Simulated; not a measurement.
# W2C: response to strain

Consider W$_{2}$C (space group P-3m1, No. 164; relaxed with 0.1 eV smearing).

```
CELL_PARAMETERS angstrom
      3.03433     0.00000     0.00000
     -1.51716     2.62780     0.00000
      0.00000     0.00000     4.65877
ATOMIC_POSITIONS crystal
  C  0.00000 0.00000 0.00000
  W  0.33333 0.66667 0.25538
  W  0.66667 0.33333 0.74462
```

Cartesian axes are those of the cell as printed.

Strains are applied to the cell and any free atomic positions relax; under biaxial strain the out-of-plane vector relaxes too; under stress the whole cell relaxes.

All numbers come from PBE-D3(BJ)/PAW, no spin-orbit coupling, earlier PAW set.

Notes on the quantities. pressure: mean of the normal stresses, compression positive.

```tsv
change	shortest interatomic distance	pressure
base	2.118 Å	0.0 GPa
biaxial strain −1.35 %, plane normal [001], relaxed out of plane	2.113 Å	3.8 GPa
biaxial strain −0.53 %, plane normal [001], relaxed out of plane	2.116 Å	1.5 GPa
biaxial strain +2.11 %, plane normal [001], relaxed out of plane	2.130 Å	-6.2 GPa
isotropic strain −4.44 %	2.039 Å	61.6 GPa
isotropic strain +1.88 %	2.148 Å	-16.4 GPa
isotropic strain +4.03 %	2.180 Å	-29.8 GPa
isotropic strain +5.35 %	2.196 Å	-35.6 GPa
uniaxial strain ε_xx = −4.90 %	2.085 Å	18.4 GPa
uniaxial stress, 1 GPa tension along x	2.117 Å	–
```

Stability under load was not tested beyond the relaxation. All final runs are without spin polarisation.
